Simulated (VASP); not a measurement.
**ZnSe: band gap against strain**

ZnSe (zinc blende, F-43m, 23.569 Å³/atom and stress up to 0.15 GPa in the relaxed cell, cube axes along x, y and z) under an engineering shear γ in the xy plane. PBE in VASP (plane waves, PAW), 480 eV, 10×10×10 Γ-centred mesh, Gaussian smearing 0.05 eV; ions are relaxed, or left where forces stay under 0.02 eV/Å, within the symmetry of each cell. Gaps are the smallest on the run's k-mesh, which can miss an edge that lies off it, without spin-orbit coupling; in all rows the valence edge lies at Γ and the conduction edge at Γ.

Here s stands for strain and Eg for gap.

| strain (%) | gap (eV) |
|---|---|
| 0.00 | 1.151 |
| 0.50 | 1.137 |
| 1.00 | 1.123 |
| 1.50 | 1.108 |
| 3.00 | ? |

Question: Using a straight line, estimate the missing Eg at s = 3.00 from the other rows, showing the fit.

Answer: Means: s 0.75000, Eg 1.1298. About the means, the sum of products is -0.035750 and the sum of squares of s is 1.2500; the slope is their ratio. Least squares gives Eg = 1.1512 - 0.02860·s. Residuals (row less fit): -0.0002, 0.0001, 0.0004, -0.0003; standard error 0.0004 (degrees of freedom: 2). Over these rows the gap moves by -2.86 ± 0.03 eV per unit strain. At the withheld row, Eg = 1.1512 - 0.02860 × 3.0 = 1.0654 eV. The calculation gives 1.060 eV, 0.0054 eV below the prediction (5.9 % of the range of Eg in the table). The row lies outside the fitted rows, so this is an extrapolation. The scatter of the fitted rows lies at the last printed digit.

A polynomial of degree 2 through the 6 other runs of the series gives 1.060 there, so most of the miss is curvature that the fit leaves out. Spin-orbit coupling is left out, which can shift this property for ZnSe. Rows are the converged runs of the series near zero and its far end, less any whose ions stayed unrelaxed beside relaxed ones; series whose fitted rows scatter by over a few per cent of the range, as at a crossing or softening among them, aren't shown in this form. Most that stay on the fit to the last digits aren't either.
